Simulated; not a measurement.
## Gaps of 9 crystals under uniaxial stress along [110]

Cells relaxed with PBEsol to the stress (compression positive), bands by r2SCAN with spin-orbit coupling, rigid bands (plane waves, PAW). The strain is along the load.

| Crystal | gap unloaded (eV) | tension (GPa) | strain (%) | gap (eV) | compression (GPa) | strain (%) | gap (eV) |
|---|---|---|---|---|---|---|---|
| diamond-structure Si (Fd-3m) | 0.745 | -1.80 | 1.17 | 0.639 | 1.80 | -1.12 | 0.630 |
| zincblende GaAs (F-43m) | 0.891 | -1.20 | 1.10 | 0.809 | 3.60 | -2.96 | 0.845 |
| zincblende CdTe (F-43m) | 1.006 | -0.50 | 1.27 | 0.966 | 1.50 | -3.58 | 0.928 |
| zincblende InP (F-43m) | 1.089 | -1.00 | 1.16 | 1.027 | 3.00 | -3.23 | 0.983 |
| zincblende BAs (F-43m) | 1.300 | -3.20 | 1.08 | 1.184 | 3.20 | -1.01 | 1.208 |
| zincblende BP (F-43m) | 1.383 | -4.00 | 1.08 | 1.267 | 4.00 | -1.02 | 1.270 |
| zincblende SiC (F-43m) | 1.711 | -5.00 | 1.13 | 1.603 | 5.00 | -1.07 | 1.602 |
| zincblende GaP (F-43m) | 1.806 | -1.40 | 1.04 | 1.714 | 1.40 | -0.99 | 1.723 |
| zincblende GaN (F-43m) | 2.166 | -4.00 | 1.48 | 2.067 | 12.00 | -3.95 | 2.052 |

Q: Work out the change of the gap per unit strain on each side. Which crystal answers most strongly to tension, and does the size follow the gap?

A: 
| Crystal | tension (eV) | compression (eV) |
|---|---|---|
| Si (Fd-3m) | -9.1 | 10 |
| GaAs (F-43m) | -7.5 | 1.6 |
| CdTe (F-43m) | -3.1 | 2.2 |
| InP (F-43m) | -5.3 | 3.3 |
| BAs (F-43m) | -11 | 9.1 |
| BP (F-43m) | -11 | 11 |
| SiC (F-43m) | -9.6 | 10 |
| GaP (F-43m) | -8.8 | 8.4 |
| GaN (F-43m) | -6.7 | 2.9 |

Strongest under tension, with those that 0.01 eV in the gaps can't tell from it: Si (Fd-3m), BAs (F-43m), BP (F-43m), SiC (F-43m). The rank correlation of the size under tension with the unloaded gap is 0.16. In 9 of 9 crystals the two values differ in sign, so the gap falls towards both loads and has a maximum somewhere between them. Three loads don't show where: in direct-gap crystals such as GaAs it can lie at some compression, and the mean on that side then hides a rise followed by a fall.

Gaps are resolved to about 0.01 eV, and the values are means up to the load shown; the lowest valley can differ between crystals and loads. Every relaxation keeps its starting phase, so transitions and fracture can't show.

GaN (F-43m) is not the form stable at room temperature and pressure; it is a metastable, high-pressure, high- or low-temperature or hypothetical form.
